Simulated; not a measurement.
Step 6 of a relaxation of a melt-quenched model of amorphous Si40O20. It is a model cell: composition and starting density were chosen by hand, and all elements were melted together.

```
CELL_PARAMETERS angstrom
     10.22101     0.00000     0.00000
      0.00000    10.22101     0.00000
      0.00000     0.00000    10.22101
ATOMIC_POSITIONS crystal
  Si 0.68606 0.65042 0.93583
  Si 0.19455 0.53572 0.82741
  Si 0.09282 0.39903 0.13916
  Si 0.48495 0.07731 0.78152
  Si 0.18911 0.40062 0.34951
  Si 0.09276 0.27273 0.50471
  Si 0.49240 0.60404 0.32616
  Si 0.73776 0.85699 0.04950
  Si 0.87809 0.70363 0.18924
  Si 0.60904 0.87997 0.32243
  Si 0.94390 0.66918 0.57167
  Si 0.42259 0.54726 0.02166
  Si 0.72752 0.35214 0.29583
  Si 0.54401 0.39426 0.41683
  Si 0.34561 0.04410 0.37890
  Si 0.22585 0.61677 0.43696
  Si 0.65670 0.19629 0.16357
  Si 0.77787 0.02631 0.53807
  Si 0.99677 0.79819 0.36441
  Si 0.12876 0.12884 0.92834
  Si 0.35215 0.09245 0.97038
  Si 0.96586 0.53079 0.85229
  Si 0.44436 0.25100 0.10697
  Si 0.17762 0.68819 0.64827
  Si 0.70148 0.02969 0.87424
  Si 0.09314 0.94605 0.79779
  Si 0.86926 0.94364 0.73887
  Si 0.00368 0.18327 0.11322
  Si 0.18912 0.30135 0.79428
  Si 0.62000 0.29417 0.60922
  Si 0.37593 0.26776 0.32660
  Si 0.05258 0.03201 0.30273
  Si 0.80249 0.45334 0.99387
  Si 0.00692 0.79958 0.00955
  Si 0.83885 0.71804 0.77086
  Si 0.29044 0.89267 0.12764
  Si 0.88597 0.44444 0.64688
  Si 0.89267 0.47849 0.20354
  Si 0.79941 0.21314 0.99197
  Si 0.28527 0.91505 0.66394
  O  0.69245 0.92070 0.45330
  O  0.22532 0.00121 0.26787
  O  0.06528 0.13149 0.43042
  O  0.52563 0.62402 0.92603
  O  0.37892 0.66554 0.41898
  O  0.67469 0.92755 0.18538
  O  0.28067 0.58370 0.95664
  O  0.60376 0.72025 0.32338
  O  0.14526 0.86662 0.06312
  O  0.18674 0.26139 0.63763
  O  0.14221 0.72361 0.34685
  O  0.51406 0.23214 0.71705
  O  0.29743 0.99197 0.51948
  O  0.73220 0.39308 0.67327
  O  0.89219 0.91915 0.03170
  O  0.46612 0.94981 0.33066
  O  0.43939 0.59686 0.17325
  O  0.69487 0.16170 0.54994
  O  0.44310 0.39032 0.02187
  O  0.95230 0.32155 0.56598
```

All values below come from PBE, scalar-relativistic without spin-orbit coupling (plane waves to 420 eV, PAW). Sampling: the zone centre alone; Fermi-Dirac width 0.02 eV; no spin polarisation.

Question: What forces act on the atoms?

Answer: 
```csv
atom,Fx,Fy,Fz
Si1,-0.08,-0.09,-0.20
Si2,-0.18,-0.10,0.12
Si3,0.00,-0.14,0.06
Si4,0.05,0.17,0.09
Si5,0.01,0.08,0.00
Si6,0.01,0.36,0.15
Si7,0.01,0.17,-0.21
Si8,0.40,-0.15,0.37
Si9,0.10,0.02,-0.11
Si10,-0.21,-0.15,0.01
Si11,0.09,-0.04,-0.06
Si12,0.04,0.06,0.19
Si13,-0.08,0.08,-0.18
Si14,0.03,-0.01,0.02
Si15,0.24,0.02,-0.16
Si16,-0.01,-0.06,0.13
Si17,-0.03,-0.04,0.09
Si18,-0.13,-0.07,0.15
Si19,-0.11,-0.08,0.00
Si20,0.06,-0.16,0.07
Si21,-0.04,-0.01,0.06
Si22,-0.01,0.02,-0.02
Si23,0.04,0.10,0.08
Si24,0.05,-0.10,-0.09
Si25,0.02,-0.07,0.02
Si26,-0.19,-0.08,-0.04
Si27,-0.06,0.05,-0.03
Si28,-0.03,0.00,0.00
Si29,-0.28,0.16,-0.11
Si30,0.02,0.07,0.20
Si31,0.02,0.03,0.03
Si32,0.05,-0.01,-0.23
Si33,-0.05,-0.06,-0.02
Si34,0.28,0.54,-0.53
Si35,-0.19,-0.04,-0.06
Si36,0.07,0.04,-0.40
Si37,0.14,0.10,-0.02
Si38,-0.03,0.11,-0.10
Si39,0.03,0.02,0.02
Si40,0.19,-0.01,0.06
O41,0.24,0.12,-0.23
O42,-0.22,0.05,0.16
O43,0.00,-0.11,0.30
O44,0.06,0.09,-0.02
O45,-0.03,0.00,0.00
O46,-0.22,0.04,-0.07
O47,-0.02,0.17,-0.04
O48,0.16,-0.07,0.22
O49,0.00,-0.24,0.79
O50,0.18,-0.28,-0.02
O51,0.18,0.04,-0.01
O52,0.07,-0.20,-0.16
O53,-0.25,-0.02,0.32
O54,-0.05,0.03,-0.09
O55,0.07,-0.12,-0.26
O56,-0.03,0.14,0.09
O57,-0.13,-0.21,0.11
O58,0.07,0.03,-0.06
O59,0.03,0.02,-0.25
O60,-0.31,-0.19,-0.10
```
(forces in eV/Å)
